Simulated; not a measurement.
System: interstitial Li in spinel ZnGa2O4 (charge state +1). The step: one Li atom jumps by itself; the atom moves 2.53 Å along (-0.21, 0.00, -0.21) of the unit cell; the moving atom starts with neighbours O at 1.88, O at 1.99, O at 2.00, O at 2.35, O at 2.36; Zn at 2.16, Zn at 2.18 Å and ends with O at 1.88, O at 1.99, O at 2.00, O at 2.35, O at 2.36; Zn at 2.16, Zn at 2.18 Å. DFT values are from the program (plane-wave PAW, 420 eV unless said) in a cell of 56 host sites, spin-restricted, static, with no finite-size correction. The charge state is imposed; whether it is stable for some Fermi level was not computed. Sites that were not tried may lie lower. For the PBE band: the saddle point's order was not checked, and it lies on a symmetry element of the cell, where a band can be held.

| Level | Forward barrier (eV) | Cost of the band or of the saddle's single point |
|---|---|---|
| CHGNet universal potential (has no charge state), its own band | 0.29 | - |
| PBE, the Γ point alone, band relaxed | 0.32 | around 5 core-minutes (rough) |
| PBE, a 2×2×2 k-point mesh shifted by half a step, same geometries | 0.37 | very roughly 80 core-seconds |
| r2SCAN at 500 eV, the Γ point alone, same geometries | 0.31 | about 40 core-seconds (a rough figure) |

The program is a code for electronic structure.
